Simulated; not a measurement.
A 216-atom cell of Se on the Si site + Se on the Si site + Se on the Si site + Se on the Si site in silicon, charge +1, off equilibrium (a step of a relaxation). Method: PBE, PAW (plane waves to 420 eV). Γ-point k-points, spin-polarised from a moment of 1 μB. The relaxation began from the geometry relaxed at the charge before, with small random moves.

```
216
Lattice="16.410 0.000 0.000 0.000 16.410 0.000 0.000 0.000 16.410" Properties=species:S:1:pos:R:3 pbc="T T T"
Si    -0.003    -0.007    -0.003
Si    -0.002     2.739     2.741
Si     1.366     1.370     1.363
Si     1.366     4.107     4.100
Si     2.738     0.000     2.742
Si     2.734     2.735     0.003
Si     4.102     1.370     4.100
Si     4.103     4.098     1.366
Si    -0.001     0.000     5.474
Si     0.005     2.726     8.202
Si     1.369     1.372     6.836
Si     1.366     4.092     9.578
Si     2.732     0.006     8.202
Si     2.737     2.734     5.475
Si     4.093     1.364     9.573
Si     4.100     4.095     6.843
Si     0.004     0.004    10.942
Si     0.006     2.737    13.674
Si     1.366     1.363    12.303
Si     1.366     4.103    15.046
Si     2.731    -0.001    13.679
Si     2.722     2.730    10.940
Si     4.105     1.372    15.038
Si     4.089     4.094    12.313
Si     0.000     5.476     0.000
Si     0.009     8.203     2.730
Si     1.369     6.844     1.367
Si     1.373     9.572     4.091
Si     2.729     5.470     2.736
Si     2.731     8.206     0.011
Si     4.095     6.840     4.093
Si     4.097     9.571     1.369
Si     0.000     5.475     5.468
Si     0.004     8.207     8.201
Si     1.366     6.840     6.835
Si     1.371     9.575     9.575
Si     2.725     5.454     8.206
Si     2.719     8.203     5.458
Si     4.085     6.824     9.577
Si     4.079     9.579     6.822
Si     0.016     5.462    10.941
Si     0.007     8.203    13.688
Si     1.368     6.832    12.314
Si     1.362     9.572    15.051
Si     2.743     5.474    13.671
Si     2.727     8.205    10.934
Si     4.090     6.837    15.048
Si     4.084     9.573    12.324
Si     0.003    10.937     0.011
Si     0.001    13.671     2.729
Si     1.372    12.305     1.371
Si     1.372    15.045     4.105
Si     2.726    10.942     2.732
Si     2.732    13.672     0.006
Si     4.088    12.311     4.092
Si     4.104    15.036     1.367
Si     0.014    10.939     5.464
Si     0.010    13.691     8.204
Si     1.365    12.312     6.833
Si     1.365    15.053     9.570
Si     2.730    10.934     8.208
Si     2.743    13.676     5.472
Si     4.085    12.317     9.568
Si     4.096    15.055     6.833
Si     0.004    10.935    10.942
Si    -0.006    13.670    13.670
Si     1.367    12.308    12.306
Si     1.364    15.044    15.038
Si     2.722    10.937    13.685
Si     2.725    13.682    10.940
Si     4.100    12.309    15.051
Si     4.094    15.051    12.307
Si     5.466    -0.001     0.005
Si     5.465     2.731     2.734
Si     6.836     1.370     1.371
Si     6.836     4.092     4.097
Si     8.201     0.008     2.727
Si     8.211     2.727     0.009
Si     9.568     1.371     4.092
Si     9.568     4.096     1.368
Si     5.469    -0.010     5.474
Si     5.459     2.718     8.205
Si     6.832     1.360     6.833
Si     6.827     4.084     9.578
Si     8.211     0.007     8.208
Si     8.206     2.721     5.463
Si     9.572     1.369     9.578
Si     9.568     4.080     6.827
Si     5.455     0.016    10.943
Si     5.472     2.743    13.677
Si     6.831     1.367    12.306
Si     6.833     4.098    15.055
Si     8.200     0.006    13.687
Si     8.207     2.734    10.938
Si     9.571     1.371    15.048
Si     9.572     4.077    12.319
Si     5.471     5.475     0.000
Si     5.464     8.201     2.725
Si     6.839     6.835     1.367
Si     6.827     9.579     4.078
Si     8.198     5.459     2.719
Si     8.209     8.203     0.008
Si     9.579     6.827     4.080
Si     9.576     9.576     1.369
Si     5.459     5.453     5.455
Si     5.421     8.173     8.169
Si     6.824     6.828     6.819
Si     6.612     9.555     9.546
Si     8.165     5.425     8.166
Si     8.167     8.173     5.426
Si     9.557     6.575     9.595
Si     9.562     9.608     6.595
Si     5.441     5.447    10.920
Si     5.447     8.218    13.699
Si     6.692     6.688    12.449
Si     6.825     9.570    15.057
Si     8.217     5.447    13.698
Se     8.210     8.161    10.962
Si     9.568     6.827    15.068
Si     9.544     9.569    12.564
Si     5.462    10.939     0.016
Si     5.473    13.674     2.745
Si     6.831    12.311     1.367
Si     6.830    15.054     4.092
Si     8.207    10.934     2.733
Si     8.201    13.690     0.016
Si     9.575    12.317     4.085
Si     9.574    15.050     1.364
Si     5.451    10.922     5.446
Si     5.444    13.695     8.220
Si     6.686    12.455     6.691
Si     6.821    15.068     9.570
Se     8.144    10.957     8.167
Si     8.221    13.703     5.443
Si     9.556    12.537     9.600
Si     9.572    15.064     6.831
Si     5.417    10.980    10.982
Si     5.459    13.692    13.687
Si     6.822    12.327    12.321
Si     6.842    15.044    15.047
Si     8.169    10.981    13.720
Si     8.170    13.718    10.974
Si     9.574    12.323    15.068
Si     9.576    15.059    12.322
Si    10.935     0.003     0.010
Si    10.938     2.733     2.731
Si    12.306     1.362     1.370
Si    12.313     4.088     4.091
Si    13.679    -0.001     2.732
Si    13.674     2.730    -0.002
Si    15.042     1.373     4.106
Si    15.045     4.099     1.369
Si    10.944     0.018     5.460
Si    10.940     2.726     8.210
Si    12.315     1.368     6.833
Si    12.324     4.083     9.567
Si    13.682     0.007     8.204
Si    13.672     2.734     5.473
Si    15.049     1.362     9.570
Si    15.054     4.090     6.836
Si    10.935     0.008    10.935
Si    10.942     2.723    13.690
Si    12.315     1.367    12.312
Si    12.302     4.099    15.045
Si    13.677    -0.006    13.673
Si    13.683     2.723    10.946
Si    15.044     1.370    15.038
Si    15.043     4.100    12.304
Si    10.941     5.455     0.013
Si    10.934     8.206     2.729
Si    12.306     6.838     1.368
Si    12.322     9.573     4.077
Si    13.672     5.467     2.736
Si    13.684     8.203     0.017
Si    15.050     6.828     4.093
Si    15.058     9.575     1.367
Si    10.924     5.450     5.449
Se    10.950     8.151     8.169
Si    12.447     6.694     6.691
Si    12.550     9.580     9.540
Si    13.701     5.451     8.219
Si    13.699     8.225     5.450
Si    15.060     6.822     9.571
Si    15.060     9.574     6.827
Si    10.979     5.425    10.976
Si    10.977     8.162    13.723
Si    12.321     6.826    12.320
Si    12.321     9.579    15.063
Si    13.685     5.458    13.692
Si    13.720     8.166    10.981
Si    15.044     6.840    15.052
Si    15.063     9.580    12.318
Si    10.940    10.935     0.002
Si    10.940    13.682     2.726
Si    12.310    12.311     1.360
Si    12.309    15.044     4.095
Si    13.686    10.942     2.717
Si    13.675    13.669    -0.003
Si    15.053    12.307     4.095
Si    15.040    15.046     1.363
Si    10.976    10.977     5.416
Si    10.979    13.719     8.167
Si    12.325    12.318     6.821
Si    12.322    15.065     9.570
Si    13.721    10.975     8.170
Si    13.687    13.689     5.462
Si    15.064    12.315     9.575
Si    15.053    15.048     6.842
Se    10.988    10.969    10.993
Si    10.926    13.696    13.696
Si    12.457    12.456    12.457
Si    12.311    15.053    15.046
Si    13.701    10.926    13.702
Si    13.698    13.696    10.928
Si    15.056    12.314    15.054
Si    15.050    15.048    12.309
```

Task: Which atoms (counted from 1) feel the largest forces, and how much energy is released by the end of this relaxation?

Result: 
| atom | Fx | Fy | Fz | size (eV/Å) |
|---|---|---|---|---|
| Si180 | -0.09 | -0.37 | 0.33 | 0.50 |
| Si108 | -0.18 | 0.28 | 0.37 | 0.50 |
| Si135 | 0.40 | 0.01 | -0.28 | 0.48 |
| Si120 | 0.33 | -0.15 | -0.04 | 0.37 |
Relaxation lowers the energy by 0.12 eV.
